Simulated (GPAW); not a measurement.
```yaml
crystal:
  lattice:
    - [3.62137, 0.00000, 0.00000]
    - [-1.81068, 3.13620, 0.00000]
    - [0.00000, 0.00000, 16.94733]
  atoms:
    - { symbol: Zr, position: [0.00000, 0.00000, 0.50000] }
    - { symbol: S, position: [0.33333, 0.66667, 0.58696] }
    - { symbol: S, position: [0.66667, 0.33333, 0.41304] }
```

Computed with LDA (Perdew-Wang 92), GPAW PAW datasets LDA (gpaw-data 1.0.1) (plane waves; GPAW 25.7.0).

The set-up and first iterations of a GPAW log for a sheet of ZrS₂ (3 atoms in the cell):

```
Input parameters:
  convergence: {bands: -4,
                density: 1e-05,
                energy: 1e-05}
  kpts: {gamma: True,
         size: (6, 6, 1)}
  maxiter: 100
  mode: {ecut: 600,
         name: pw}
  nbands: -6
  occupations: {name: methfessel-paxton,
                order: 0,
                width: 0.05}
  symmetry: {symmorphic: False,
             tolerance: 0.0005}

species:
  Zr:
    name: Zirconium
    Z: 40.0
    valence: 12
    core: 28
    charge: 0.0
    file: Zr.LDA.gz

    # Using partial waves for Zr as LCAO basis

  S:
    name: Sulfur
    Z: 16.0
    valence: 6
    core: 10
    charge: 0.0
    file: S.LDA.gz

    # Using partial waves for S as LCAO basis

Reference energy: -119435.730582  # eV

Spin-paired calculation

Convergence criteria:
 Maximum [total energy] change in last 3 cyles: 1e-05 eV / valence electron
 Maximum integral of absolute [dens]ity change: 1e-05 electrons / valence electron
   [... lines left out ...]

Occupation numbers: Methfessel-Paxton:
  width: 0.0500  # eV
  order: 0

Eigensolver

Densities:
  Coarse grid: 21*21*96 grid
  Fine grid: 42*42*192 grid
  Total Charge: 0.000000

Density mixing:
  Method: separate
  Backend: pulay
  Linear mixing parameter: 0.05
  old densities: 5
  Damping of long wavelength oscillations: 50

Hamiltonian:
  XC and Coulomb potentials evaluated on a 42*42*192 grid
  External potential:
    NoExternalPotential

Number of atoms: 3
Number of atomic orbitals: 21
Number of bands in calculation: 18
Number of valence electrons: 24
Bands to converge: 14

Density initialized from atomic densities
  18 bands from LCAO basis set

Atomic positions and initial magnetic moments

Positions:
   0 Zr     0.000000    0.000000    8.473666    ( 0.0000,  0.0000,  0.0000)
   1 S     -0.000002    2.090798    9.947338    ( 0.0000,  0.0000,  0.0000)
   2 S      1.810684    1.045398    6.999994    ( 0.0000,  0.0000,  0.0000)

Unit cell:
           periodic     x           y           z      points  spacing
  1. axis:    yes    3.621366    0.000000    0.000000    21     0.1493
  2. axis:    yes   -1.810684    3.136196    0.000000    21     0.1493
  3. axis:    yes    0.000000    0.000000   16.947332    96     0.1765

  Lengths:   3.621366   3.621367  16.947332
  Angles:   90.000000  90.000000 120.000005

Effective grid spacing dv^(1/3) = 0.1657
     iter     time        total  log10-change:
                         energy   eigst   dens
iter:   1 --:--:--   -22.815603   +0.61
iter:   2 --:--:--   -22.758769   -0.32  -1.09
iter:   3 --:--:--   -22.427482   -1.04  -1.12
iter:   4 --:--:--   -22.203745   -1.09  -1.24
iter:   5 --:--:--   -22.323839   -1.09  -1.46
iter:   6 --:--:--   -22.310122   -1.65  -1.53
iter:   7 --:--:--   -22.180325   -1.05  -1.56
iter:   8 --:--:--   -22.162758   -2.34  -1.97
iter:   9 --:--:--   -22.162363   -3.15  -2.59
iter:  10 --:--:--   -22.162535   -3.83  -2.87
iter:  11 --:--:--   -22.162455c  -3.46  -2.88
iter:  12 --:--:--   -22.162111   -4.58  -2.91
iter:  13 --:--:--   -22.162109   -5.30  -3.54
iter:  14 --:--:--   -22.162122c  -5.56  -3.61
iter:  15 --:--:--   -22.162106c  -5.60  -3.53
iter:  16 --:--:--   -22.162107c  -6.07  -3.99
iter:  17 --:--:--   -22.162107c  -6.38  -3.98
iter:  18 --:--:--   -22.162107c  -6.72  -4.18
```

**Question.** How does the run end?

**Answer.** The run converged in 27 iterations. Its thresholds were met; that alone does not show that basis and mesh suffice. It ends on: free energy E − TS (from the program's reference atoms) -22.1621 eV; top of the valence band (on the code's own zero) -2.50 eV; gap on the k-point mesh 0.88 eV; pressure averaged over the cell with its vacuum -1.10 GPa; largest force (vector length) 0.520 eV/Å. The log goes on:

```
iter:  19 --:--:--   -22.162110c  -6.00  -4.16
iter:  20 --:--:--   -22.162106c  -6.44  -3.91
iter:  21 --:--:--   -22.162106c  -7.03  -4.39
iter:  22 --:--:--   -22.162106c  -7.49c -4.36
iter:  23 --:--:--   -22.162106c  -7.91c -4.44
iter:  24 --:--:--   -22.162106c  -7.73c -4.47
iter:  25 --:--:--   -22.162106c  -8.94c -4.85
iter:  26 --:--:--   -22.162106c  -8.52c -4.96
iter:  27 --:--:--   -22.162106c  -9.33c -5.17c
Converged after 27 iterations.

Dipole moment: (-0.000000, 0.000000, -0.000000) |e|*Ang

Energy contributions relative to reference atoms: (reference = -119435.730582)

Kinetic:        +15.670753
Potential:      -19.542006
External:        +0.000000
XC:             -18.766873
Entropy (-ST):   -0.000000
Local:           +0.476021
SIC:             +0.000000
--------------------------
Free energy:    -22.162106
Extrapolated:   -22.162106

Showing only first 2 kpts
 Kpt  Band  Eigenvalues  Occupancy
  0    10     -2.49990    2.00000
  0    11     -2.49990    2.00000
  0    12     -0.95394    0.00000
  0    13     -0.95390    0.00000

  1    10     -3.10727    2.00000
  1    11     -3.05032    2.00000
  1    12     -0.98076    0.00000
  1    13     -0.18709    0.00000

Fermi level: -1.95707

Gap: 0.884 eV
Transition (v -> c):
  (s=0, k=0, n=11, [0.00, 0.00, 0.00]) -> (s=0, k=6, n=12, [0.50, 0.50, 0.00])
Direct/indirect transitions are different
Direct gap: 1.546 eV
Transition at: (s=0, k=0, n=11, [0.00, 0.00, 0.00])
Energy (eV): -22.162106

Forces in eV/Ang:
  0 Zr   -0.00000   -0.00000    0.00000
  1 S    -0.00000    0.00000   -0.51999
  2 S     0.00000    0.00000    0.51999

Stress tensor:
     0.006207     0.000000     0.000000
     0.000000     0.006207    -0.000000
     0.000000    -0.000000     0.008186
Stress (GPa, Voigt): [ 0.9944  0.9944  1.3116 -0.      0.      0.    ]
```

For comparison: a first run (DFT PBE, plane waves, GPAW PAW datasets PBE (gpaw-data 1.0.1)) was changed to give this one (xc: PBE → LDA; nbands: -9 → -6; convergence.bands: default → -4; potentials: GPAW PAW datasets LDA (gpaw-data 1.0.1)), and from it to this one the largest force goes from 0.011 to 0.520 eV/Å.

The starting cell was generated: these elements placed on a structure prototype, without a prior relaxation; it need not be a known phase or ordering of this composition. Its lattice was rescaled in the plane by a random factor within 2.5 % of one.

The run was DFT LDA (Perdew-Wang 92), plane waves, GPAW PAW datasets LDA (gpaw-data 1.0.1). Main settings of its input:

mode: pw
ecut: 600 eV
xc: LDA
kpts: 6 6 1
mesh shift (steps): 0 0 0
occupations.name: methfessel-paxton
occupations.width: 0.05 eV
occupations.order: 0
nbands: -6
convergence.density: 1e-05 e/electron
convergence.energy: 1e-05 eV/electron
convergence.bands: -4
